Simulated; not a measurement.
The parent structure is AlAs in the zinc blende structure (space group F-43m, No. 216; a = 5.674 Å).

Levels (PAW, earlier PAW set): PBEsol (420 eV, no SOC); r2SCAN (500 eV, no spin-orbit coupling); HSE06 (420 eV, no spin-orbit coupling); PBEsol+SOC (420 eV, noncollinear with spin-orbit coupling); HSE06+SOC (420 eV, with spin-orbit coupling).

One geometry, relaxed with PBEsol, under each level:

Notes on the quantities. hole mass: degenerate bands, along [100].

The valence-band top lists the three highest levels at Γ (Kramers pairs under SOC), from the VBM.

| level | band gap | lowest conduction level above the VBM at special points | valence-band top at Γ | electron mass | hole mass | pressure |
|---|---|---|---|---|---|---|
| PBEsol | 1.34 eV | X 1.34 eV; Γ 1.91 eV; L 2.06 eV; K 2.16 eV | 0.00, 0.00, 0.00 eV | 0.86 mₑ along k, 0.23 mₑ across (at X) | 0.11, 0.48, 0.48 mₑ (at Γ) | 0.01 GPa |
| r2SCAN | 1.81 eV | X 1.81 eV; Γ 2.64 eV; L 2.63 eV; K 2.64 eV | – | 0.82 mₑ along k, 0.24 mₑ across (at X) | 0.14, 0.48, 0.48 mₑ (at Γ) | 0.09 GPa |
| HSE06 | 2.09 eV | X 2.09 eV; Γ 2.89 eV; L 2.90 eV | – | – | – | – |
| PBEsol+SOC | 1.25 eV | X 1.25 eV; Γ 1.81 eV; L 1.96 eV; K 2.05 eV | 0.00, 0.00, -0.30 eV | 0.86 mₑ along k, 0.23 mₑ across (at X) | 0.14, 0.46 mₑ (at Γ) | 0.01 GPa |
| HSE06+SOC | … | … | … | – | – | – |

Problem. Give the withheld HSE06+SOC results.

Solution. 
- HSE06+SOC, band gap: 1.99 eV
- HSE06+SOC, lowest conduction level above the VBM at special points: X 1.99 eV; Γ 2.79 eV; L 2.80 eV
- HSE06+SOC, valence-band top at Γ: 0.00, 0.00, -0.32 eV

Single points use the geometry relaxed with PBEsol. Their cutoffs differ, which shifts pressures a little. The hybrid gap comes from the SCF mesh plus the semilocal run's edge points and a few special points and is an upper bound. Differences between runs with and without spin-orbit coupling are approximate. Masses are band curvatures over ±0.01 Å⁻¹ around the edge. Along k means along the line from Γ to the band edge. No phonon test of stability was made.
